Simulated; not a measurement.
Base system: MoSe2 in the 2H-MoS2 type structure (space group P6_3/mmc, No. 194; a = 3.277 Å, c = 12.731 Å; layered, stacked along the Cartesian z axis).

(Cell as relaxed with PBE-D3(BJ).)

Levels (PAW, earlier PAW set): PBE-D3(BJ) (420 eV, without spin-orbit coupling); r2SCAN+rVV10 (500 eV, scalar-relativistic without spin-orbit coupling).

Each level relaxes its own structure.

```json
[
 {"base": "volume per atom", "PBE-D3(BJ)": "19.73 Å³", "r2SCAN+rVV10": "20.64 Å³"},
 {"base": "lattice parameter a", "PBE-D3(BJ)": "6.193 bohr", "r2SCAN+rVV10": "6.245 bohr"},
 {"base": "band gap", "PBE-D3(BJ)": "0.74 eV", "r2SCAN+rVV10": "0.98 eV"}
]
```

Perturbation: a hydrostatic pressure of 30 GPa.

```csv
quantity,PBE-D3(BJ),r2SCAN+rVV10
band gap,zero,…
volume per atom,15.39 Å³,…
c/a ratio,3.739,…
```

Q: Given the PBE-D3(BJ) results, estimate those of r2SCAN+rVV10.

A: 
- band gap, r2SCAN+rVV10: zero
- volume per atom, r2SCAN+rVV10: 15.86 Å³
- c/a ratio, r2SCAN+rVV10: 3.728

PBE-D3(BJ)'s volume per atom lies 0.47 Å³ below r2SCAN+rVV10's (3.0 %); PBE-D3(BJ)'s c/a ratio lies 0.011 above r2SCAN+rVV10's; the two agree on the band gap. Neither level is exact; r2SCAN+rVV10 is the comparison here, not a measurement.

The mesh was chosen for an insulator and is coarse for the gapless case. Load acts through the strain it causes; cell and atoms are relaxed under it. No phonon test of stability was made. Competing high-pressure phases were not computed. The final runs are not spin-polarised. Gaps under 0.05 eV, about the width of the smearing, are given as zero. A zero or small gap of MoSe2 under pressure 30 GPa can be the functional's error rather than a property of the material.
